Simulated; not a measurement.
Native point defects in zinc-blende AlP, P-rich limit (Δμ(Al) = -1.26 eV, Δμ(P) = 0.00 eV), Fermi level 0.20 eV above the valence-band maximum.

The numbers are results of PBE, PAW (plane waves to 420 eV), not measurements. Details: 64-site cell; the bracket names the void where the interstitial was started, which it left on relaxing to bond with lattice P; 2×2×2 shifted k-points; host gap 1.63 eV; charged states image-corrected; finite-size errors of tenths of an eV; flagged in the runs: for some of the defects a doubtful potential alignment, a strain field that reaches the edge of the cell.

| defect | charge | E_f at the VBM (eV) |
|---|---|---|
| P on the Al site | +2 | -0.09 |
| P on the Al site | +1 | 0.63 |
| P on the Al site | 0 | 1.69 |
| P interstitial [void with 4Al nearest] | +1 | 2.39 |
| P interstitial [void with 4Al nearest] | 0 | 3.42 |
| P interstitial [void with 4Al nearest] | −1 | 4.28 |
| P vacancy (broken-bond start) | +1 | 2.98 |
| P vacancy (broken-bond start) | 0 | 4.30 |

**Question.** Which of these defects is cheapest at this Fermi level, each in its lowest charge state (E_f = E_f(VBM) + q E_F)?

**Answer.** P on the Al site: q = +2, -0.09 + (+2)(0.2) = 0.31 eV; P interstitial [void with 4Al nearest]: q = +1, 2.39 + (+1)(0.2) = 2.59 eV; P vacancy (broken-bond start): q = +1, 2.98 + (+1)(0.2) = 3.18 eV. Not listed: Al interstitial, Al on the P site, Al vacancy, P interstitial started as a split pair with P, P on the Al site (broken-bond start), P vacancy. The cheapest of those listed is P on the Al site.
